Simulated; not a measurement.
Base system: KNbO₃ (space group P4mm, No. 99; a = 3.9920 Å, c = 4.2285 Å).

(Cell as relaxed with PBE.)

Levels (PAW, earlier PAW set): PBE (420 eV, spin-orbit coupling left out); r2SCAN (500 eV, scalar-relativistic without spin-orbit coupling).

Each level relaxes its own structure.

```tsv
base	PBE	r2SCAN
volume per atom	13.48 Å³	12.99 Å³
lattice parameter a	3.992 Å	3.975 Å
band gap	1.60 eV	2.01 eV
```

The change: a hydrostatic pressure of 18 GPa.

```tsv
quantity	PBE	r2SCAN
shift of the gap caused by the change	+0.12 eV	+0.14 eV
shortest interatomic distance	1.887 Å	1.885 Å
band gap	1.72 eV	2.15 eV
gap character	indirect, A → Γ	indirect, A → Γ
```

PBE's shift of the gap caused by the change lies 0.02 eV below r2SCAN's; PBE's shortest interatomic distance lies 0.002 Å above r2SCAN's (0.1 %); PBE's band gap lies 0.43 eV below r2SCAN's; the two agree on the gap character. Neither level is exact; r2SCAN is the comparison here, not a measurement.

Load acts through the strain it causes; cell and atoms are relaxed under it. Stability against distortions was not tested. Competing high-pressure phases were not computed. This is not the structure that KNbO3 has at room temperature and ambient pressure.
